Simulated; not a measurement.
# MoSi2: response to strain

Start from MoSi$_{2}$ (space group I4/mmm, No. 139; a = 3.217 Å, c = 7.875 Å; relaxed with 0.1 eV smearing). Axes: x, y, z lie along a, b, c of the conventional cell.

Strains are applied to the cell and any free atomic positions relax; under biaxial strain the out-of-plane vector relaxes too; under stress the whole cell relaxes.

Calculations: PBE, without spin-orbit coupling.

Notes on the quantities. pressure: mean of the normal stresses; energy relative to the base: free energy F.

```json
[
 {"case": "base", "pressure": "0.0 GPa", "energy relative to the base": "0 meV/atom", "shortest interatomic distance": "2.597 Å", "space group": "I4/mmm (No. 139)"},
 {"case": "biaxial strain +0.60 %, plane normal [001]", "pressure": "-1.8 GPa", "energy relative to the base": "+1.4 meV/atom", "shortest interatomic distance": "2.591 Å", "space group": "I4/mmm (No. 139)"},
 {"case": "biaxial strain +0.99 %, plane normal [001]", "pressure": "___", "energy relative to the base": "+3.8 meV/atom", "shortest interatomic distance": "___", "space group": "I4/mmm (No. 139)"},
 {"case": "biaxial strain +1.48 %, plane normal [001]", "pressure": "-4.4 GPa", "energy relative to the base": "+8.4 meV/atom", "shortest interatomic distance": "2.581 Å", "space group": "I4/mmm (No. 139)"},
 {"case": "isotropic strain −4.70 %", "pressure": "40.8 GPa", "energy relative to the base": "+0.204 eV/atom", "shortest interatomic distance": "2.501 Å", "space group": "I4/mmm (No. 139)"},
 {"case": "isotropic strain −0.81 %", "pressure": "5.3 GPa", "energy relative to the base": "+5.3 meV/atom", "shortest interatomic distance": "2.582 Å", "space group": "I4/mmm (No. 139)"},
 {"case": "uniaxial strain ε_xx = −1.64 %", "pressure": "___", "energy relative to the base": "+4.6 meV/atom", "shortest interatomic distance": "2.601 Å", "space group": "Immm (No. 71)"},
 {"case": "uniaxial strain ε_xx = +2.38 %", "pressure": "___", "energy relative to the base": "+9.0 meV/atom", "shortest interatomic distance": "2.593 Å", "space group": "Immm (No. 71)"},
 {"case": "tensor shear ε_yz = +0.98 %", "pressure": "0.1 GPa", "energy relative to the base": "+3.1 meV/atom", "shortest interatomic distance": "2.598 Å", "space group": "C2/m (No. 12)"},
 {"case": "uniaxial stress, 1 GPa tension along z", "pressure": "–", "energy relative to the base": "+0.1 meV/atom", "shortest interatomic distance": "2.603 Å", "space group": "I4/mmm (No. 139)"}
]
```

Problem. Some entries are withheld; estimate them.

Solution. 
- biaxial strain +0.99 %, plane normal [001], pressure: -3.0 GPa
- biaxial strain +0.99 %, plane normal [001], shortest interatomic distance: 2.586 Å
- uniaxial strain ε_xx = −1.64 %, pressure: 3.4 GPa
- uniaxial strain ε_xx = +2.38 %, pressure: -4.3 GPa

Beyond what the load breaks, stability against distortions was not tested. Competing phases were not computed, and the real material may leave this structure well within this range. The final runs are not spin-polarised.
